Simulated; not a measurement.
**By hand: reaction energy**

Subject: the reaction energy. Reaction: HfO2 (P2₁/c) + ZrCl4 (gas) → ZrO2 (P2₁/c) + HfCl4 (gas). Negative: the products are lower in energy.

ZrO2 (P2₁/c), 12 atoms in the cell. Conventional cell: a = 5.189 Å, b = 5.242 Å, c = 5.379 Å, α = 90.00°, β = 99.67°, γ = 90.00°.

HfO2 (P2₁/c), 12 atoms in the cell. Conventional cell: a = 5.1619 Å, b = 5.2122 Å, c = 5.3529 Å, α = 90.00°, β = 99.66°, γ = 90.00°.

The program with PAW potentials; structures come from PBE relaxations, nuclei static, no net charge. The program runs with its PAW set soft_1. Other levels take these structures, unless marked own geometry. The lattices are those relaxed with PBE, so at other levels the solids can be strained, which adds to the spread. A dispersion term (D3(BJ), or D4 for r2SCAN) was computed beside these levels and is taken off wherever the name lacks it. Space groups of crystals are read within 0.01 Å. Spin-orbit coupling is left out.

Total energies of the cells in eV, at zero smearing width. They compare only within one column; the weights balance every element.

| cell | atoms | weight | r2SCAN | r2SCAN (own geometry) |
|---|---|---|---|---|
| ZrO2 (P2₁/c) | 12 | +1 | -21353.00444 | -21353.03319 |
| HfO2 (P2₁/c) | 12 | −1 | -67508.57548 | -67508.63468 |
| HfCl4 (gas) | 5 | +4 | -20077.76064 | -20077.76540 |
| ZrCl4 (gas) | 5 | −4 | -8538.97484 | -8538.97591 |

r2SCAN: (-21353.00444) − (-67508.57548) + 4 × (-20077.76064) − 4 × (-8538.97484) = 0.428 eV; dividing by 4 gives 0.11 eV.

r2SCAN (own geometry): (-21353.03319) − (-67508.63468) + 4 × (-20077.76540) − 4 × (-8538.97591) = 0.444 eV; dividing by 4 gives 0.11 eV.

What follows from the r2SCAN value: Per mole of the reaction as written, 0.107 eV × 96.485 = 10.3 kJ.
